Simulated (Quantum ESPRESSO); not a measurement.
**A self-consistent single point of Pb2Au (Ibam, 6 atoms in the cell) with Quantum ESPRESSO**

Level of theory: PBEsol, GBRV 1.5 ultrasoft (PBESOL) pseudopotentials (plane waves; Quantum ESPRESSO).

Input:

```fortran
&CONTROL
   calculation = 'scf',
   prefix = 'Pb2Au',
   outdir = './tmp',
   pseudo_dir = './',
   tprnfor = .true.,
   tstress = .true.,
/
&SYSTEM
   ibrav = 11,
   A = 7.4213200000,
   B = 7.4317400000,
   C = 5.7152700000,
   nat = 6,
   ntyp = 2,
   ecutwfc = 40,
   ecutrho = 320,
   occupations = 'smearing',
   smearing = 'marzari-vanderbilt',
   degauss = 0.0147,
/
&ELECTRONS
   conv_thr = 1.0d-10,
   mixing_beta = 0.5,
/
ATOMIC_SPECIES
Pb   207.2000  pb_pbesol_v1.uspp.F.UPF
Au   196.9666  au_pbesol_v1.uspp.F.UPF
ATOMIC_POSITIONS {alat}
Pb   -0.1595600000    0.1598841727    0.0000000000
Pb   -0.3404400000    0.3408178588   -0.3850575100
Pb   -0.6595600000    0.3408178588    0.0000000000
Pb    0.1595600000    0.1598841727   -0.3850575100
Au    0.0000000000    0.5007020314   -0.1925287550
Au   -0.5000000000    0.0000000000   -0.1925287550
K_POINTS {automatic}
4 4 4  1 1 1
```

Output, abridged:

```
     G-vector sticks info
     --------------------
     sticks:   dense  smooth     PW     G-vecs:    dense   smooth      PW
     Sum        3161    1579    465               102795    36345    5707

     bravais-lattice index     =           11
     lattice parameter (alat)  =      14.0243  a.u.
     unit-cell volume          =    1063.5919 (a.u.)^3
     number of atoms/cell      =            6
     number of atomic types    =            2
     number of electrons       =        78.00
     number of Kohn-Sham states=           47
     kinetic-energy cutoff     =      40.0000  Ry
     charge density cutoff     =     320.0000  Ry
     scf convergence threshold =      1.0E-10
     mixing beta               =       0.5000
     number of iterations used =            8  plain     mixing
     Exchange-correlation= SLA  PW   PSX  PSC
                           (   1   4  10   8   0   0   0)

     crystal axes: (cart. coord. in units of alat)
               a(1) = (   0.500000   0.500702   0.385058 )
               a(2) = (  -0.500000   0.500702   0.385058 )
               a(3) = (  -0.500000  -0.500702   0.385058 )

     reciprocal axes: (cart. coord. in units 2 pi/alat)
               b(1) = (  1.000000  0.000000  1.298507 )
               b(2) = ( -1.000000  0.998598  0.000000 )
               b(3) = (  0.000000 -0.998598  1.298507 )

     ./pb_pbesol_v1.uspp.F.UPF
     Pseudo is Ultrasoft + core correction, Zval = 14.0
     Using radial grid of  899 points,  6 beta functions with:
     Q(r) pseudized with  6 coefficients,  rinner =    1.000   1.000   1.000
                                                       1.000   1.000

     ./au_pbesol_v1.uspp.F.UPF
     Pseudo is Ultrasoft + core correction, Zval = 11.0
     Using radial grid of  985 points,  7 beta functions with:
     Q(r) pseudized with  6 coefficients,  rinner =    1.900   1.900   1.900
                                                       1.900   1.900   1.900
                                                       1.900

     atomic species   valence    mass     pseudopotential
     Pb               14.00   207.20000     Pb( 1.00)
     Au               11.00   196.96660     Au( 1.00)

      8 Sym. Ops., with inversion, found ( 4 have fractional translation)

   Cartesian axes

     site n.     atom                  positions (alat units)
         1        Pb     tau(   1) = (  -0.1595600   0.1598842   0.0000000  )
         2        Pb     tau(   2) = (  -0.3404400   0.3408179  -0.3850575  )
         3        Pb     tau(   3) = (  -0.6595600   0.3408179   0.0000000  )
         4        Pb     tau(   4) = (   0.1595600   0.1598842  -0.3850575  )
         5        Au     tau(   5) = (   0.0000000   0.5007020  -0.1925288  )
         6        Au     tau(   6) = (  -0.5000000   0.0000000  -0.1925288  )

     number of k points=    17  Marzari-Vanderbilt smearing, width (Ry)=  0.0147
                       cart. coord. in units 2pi/alat
        k(    1) = (   0.0000000   0.0000000   0.3246268), wk =   0.0625000
        k(    2) = (   0.0000000  -0.2496495   0.6492537), wk =   0.1250000
        k(    3) = (   0.0000000   0.4992990  -0.3246268), wk =   0.1250000
   [... 14 lines left out ...]

     Dense  grid:   102795 G-vectors     FFT dimensions: (  72,  72,  72)

     Smooth grid:    36345 G-vectors     FFT dimensions: (  48,  45,  48)

     Initial potential from superposition of free atoms

     starting charge      77.9913, renormalised to      78.0000

     negative rho (up, down):  6.105E-02 0.000E+00

     Self-consistent Calculation

     iteration #  1     ecut=    40.00 Ry     beta= 0.50
     Davidson diagonalization with overlap
     ethr =  1.00E-02,  avg # of iterations =  2.4

     Threshold (ethr) on eigenvalues was too large:
     Diagonalizing with lowered threshold

     Davidson diagonalization with overlap
     ethr =  3.66E-04,  avg # of iterations =  2.1

     negative rho (up, down):  6.139E-02 0.000E+00

     total energy              =    -884.94835083 Ry
     estimated scf accuracy    <       0.30773090 Ry

     iteration #  2     ecut=    40.00 Ry     beta= 0.50
     Davidson diagonalization with overlap
     ethr =  3.95E-04,  avg # of iterations =  3.0

     negative rho (up, down):  6.100E-02 0.000E+00

     total energy              =    -885.03171878 Ry
     estimated scf accuracy    <       0.27698716 Ry

     iteration #  3     ecut=    40.00 Ry     beta= 0.50
     Davidson diagonalization with overlap
     ethr =  3.55E-04,  avg # of iterations =  2.0

     negative rho (up, down):  6.127E-02 0.000E+00

     total energy              =    -885.07718161 Ry
     estimated scf accuracy    <       0.00239525 Ry

   [... 9 blocks of this kind left out ...]

     iteration # 13     ecut=    40.00 Ry     beta= 0.50
     Davidson diagonalization with overlap
     ethr =  5.50E-13,  avg # of iterations =  8.5

     negative rho (up, down):  6.197E-02 0.000E+00

     total energy              =    -885.07804726 Ry
     estimated scf accuracy    <          1.3E-10 Ry

     iteration # 14     ecut=    40.00 Ry     beta= 0.50
     Davidson diagonalization with overlap
     ethr =  1.63E-13,  avg # of iterations =  3.9

     negative rho (up, down):  6.197E-02 0.000E+00

     End of self-consistent calculation

          k = 0.0000 0.0000 0.3246 (  4535 PWs)   bands (ev):

    -5.1629  -5.1455  -5.1454  -5.1363  -5.1302  -5.1130  -5.0864  -5.0607
    -5.0605  -5.0536  -5.0344  -5.0342  -4.9741  -4.9650  -4.9649  -4.9638
    -4.9513  -4.9484  -4.9333  -4.9332   0.7225   3.5410   4.1546   4.1585
     6.2532   6.9640   7.2071   7.2531   7.2557   7.7332   7.9920   8.0445
     8.1771   8.1773   8.8522   9.0129   9.4255   9.4266  10.1642  12.4080
    12.4087  13.5397  13.6155  14.9726  15.3174  15.6723  15.6926

          k = 0.0000-0.2496 0.6493 (  4543 PWs)   bands (ev):

    -5.1913  -5.1577  -5.1478  -5.1442  -5.1212  -5.0892  -5.0848  -5.0835
    -5.0754  -5.0548  -5.0307  -5.0141  -4.9964  -4.9780  -4.9639  -4.9524
    -4.9513  -4.9309  -4.9131  -4.9097   1.7801   2.8781   3.5821   3.7144
     6.6726   6.9271   7.0163   7.1949   7.3197   7.3323   7.4285   7.5561
     7.9686   8.0166   8.2467   8.7566   9.6647  10.9941  11.0722  12.5689
    13.2875  14.3305  15.3246  15.5983  15.8627  16.0514  16.2266

   [... 15 blocks of this kind left out ...]

     the Fermi energy is    11.7949 ev

!    total energy              =    -885.07804726 Ry
     estimated scf accuracy    <          8.3E-12 Ry
     smearing contrib. (-TS)   =      -0.00159862 Ry
     internal energy E=F+TS    =    -885.07644863 Ry

     The total energy is F=E-TS. E is the sum of the following terms:
     one-electron contribution =    -113.39487272 Ry
     hartree contribution      =     125.47364205 Ry
     xc contribution           =    -376.05968381 Ry
     ewald contribution        =    -521.09553415 Ry

     convergence has been achieved in  14 iterations

     negative rho (up, down):  6.197E-02 0.000E+00

     Forces acting on atoms (cartesian axes, Ry/au):

     atom    1 type  1   force =     0.00144945   -0.00150569   -0.00000000
     atom    2 type  1   force =    -0.00144945    0.00150569   -0.00000000
     atom    3 type  1   force =     0.00144945    0.00150569    0.00000000
     atom    4 type  1   force =    -0.00144945   -0.00150569    0.00000000
     atom    5 type  2   force =     0.00000000    0.00000000    0.00000000
     atom    6 type  2   force =     0.00000000    0.00000000    0.00000000

     Total force =     0.004180     Total SCF correction =     0.000012

     negative rho (up, down):  6.197E-02 0.000E+00
          total   stress  (Ry/bohr**3)                   (kbar)     P=      -21.93
  -0.00018074  -0.00000000  -0.00000000          -26.59       -0.00       -0.00
  -0.00000000  -0.00017930  -0.00000000           -0.00      -26.38       -0.00
  -0.00000000  -0.00000000  -0.00008713           -0.00       -0.00      -12.82

   JOB DONE.
```

The run converged in 14 iterations.

The starting cell comes from a database of computed structures (which also holds hypothetical and non-ambient phases and stackings), without a prior relaxation at this level.

Cost on one core of a shared machine: roughly 5 min.
